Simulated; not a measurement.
Defect: interstitial Zn in silicon, charge state +2. The step: Zn moves alone to another site; the atom moves 2.36 Å along (0.25, -0.25, -0.25) of the unit cell; the moving atom starts with neighbours 4 Si at 2.48, 6 Si at 2.78 Å and ends with 4 Si at 2.48, 6 Si at 2.78 Å. DFT values are from the program (plane-wave PAW, 420 eV unless said) in a cell of 64 host sites, spin-restricted, static, with no finite-size correction. The charge state is imposed; whether it is stable for some Fermi level was not computed. Sites that were not tried may lie lower. For the PBE band: the saddle point's order was not checked, and it lies on a symmetry element of the cell, where a band can be held.

| Level | Forward barrier (eV) | Cost of the band or of the saddle's single point |
|---|---|---|
| CHGNet universal potential (has no charge state), its own band | 0.00 | - |
| PBE, a 2×2×2 k-point mesh shifted by half a step, band relaxed | 0.36 | around 30 core-minutes (rough) |
| PBE, a 3×3×3 k-point mesh shifted by half a step, same geometries | 0.36 | around 5 core-minutes (rough) |
| r2SCAN at 500 eV, a 2×2×2 k-point mesh shifted by half a step, same geometries | 0.32 | around 3 core-minutes (rough) |

The program is a quantum-chemistry and plane-wave code.
